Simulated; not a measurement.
Band offsets of ZnS less BeSe at a (001) junction, both in the zinc blende type on the lattice of BeSe, with Se as the shared anion at both interfaces, from a 6/6 superlattice relaxed at PBE. Every level ran on that geometry; hybrids on coarser meshes.

Levels used, each named beside its values: PBE (plane waves to 420 eV, PAW); HSE06 (plane waves to 420 eV, PAW); HSE06 with spin-orbit coupling (plane waves to 420 eV, PAW). Geometries and values that name no level are of the first. Values not marked SOC have no spin–orbit coupling; PBE gaps are too small against experiment. Its k-point mesh 7×7×1, Fermi–Dirac width 0.01 eV. HSE06 ran on meshes of its own (6×6×4, 5×5×3, 5×5×1); its edges and gaps are taken over the mesh and over extra points off it, mostly where PBE has its edges.

```json
[
 {"level": "PBE", "valence offset (eV)": "-0.14", "conduction offset (eV)": "-0.79", "alignment": "type II"},
 {"level": "HSE06 edges, PBE line-up", "valence offset (eV)": "[?]", "conduction offset (eV)": "[?]", "alignment": "[?]"},
 {"level": "HSE06+SOC", "valence offset (eV)": "[?]", "conduction offset (eV)": "[?]", "alignment": "[?]"}
]
```

Problem. What belongs in the gaps?

Solution. 
- HSE06 edges, PBE line-up, valence offset (eV): -0.30
- HSE06 edges, PBE line-up, conduction offset (eV): -0.56
- HSE06 edges, PBE line-up, alignment: type II
- HSE06+SOC, valence offset (eV): -0.49
- HSE06+SOC, conduction offset (eV): -0.62
- HSE06+SOC, alignment: type II

Against the last row, PBE's valence offset differs by +0.35 eV and its conduction offset by -0.17 eV (PBE less that row).
